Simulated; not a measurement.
Functionals compared on F on the 1x1 (110) surface of zinc-blende GaAs (cut with top plane As + Ga), one in a 2x1 cell, started at the site 'top Ga', in the program (plane waves, PAW). The structure was relaxed with PBE; the other rows are single points on it, each with its references at the same level. Cutoff 420 eV (500 eV for r2SCAN). The points keep PBE's geometry, so the relaxation of a polaron and the settling of charge on one site are left out.

Slab: 21 atoms, 8.6 Å thick at the start under the adsorbate (thin: gaps and levels are the slab's own); k 3x4x1, smearing 0.01 eV, dipole-corrected; 8 atoms held, the rest relaxed; symmetry of the start imposed; spin-polarised, ending with about 0.8 μB a cell, a value that depends on the mesh; orders that need a larger cell were not tried, no spin-orbit, no U, no dispersion correction. The slab shows no gap over 0.04 eV on its mesh. At the end it is bonded to Ga. In PBE this state lies 0.07 eV over the lowest of the starts that converged ('bridge As-Ga (span 5.0 Å)'). These notes are the PBE run's. r2SCAN: The program's check for a lower electronic state was not made. Adsorption energies are against ½ F2(g). A negative adsorption energy means that the adsorbate is more stable on the surface than in its reference.

```tsv
functional	adsorption energy (eV)	work function of the top face (eV)	rough cost of the single point
PBE	-2.60	6.25	–
RPBE	…	…	around 7 core-minutes (rough)
r2SCAN	-2.73	6.48	about 17 core-minutes (a rough figure)
```

**Question.** Fill in the missing entries.

**Answer.** 
- RPBE, adsorption energy (eV): -2.51
- RPBE, work function of the top face (eV): 6.16

The program is an electronic-structure code.
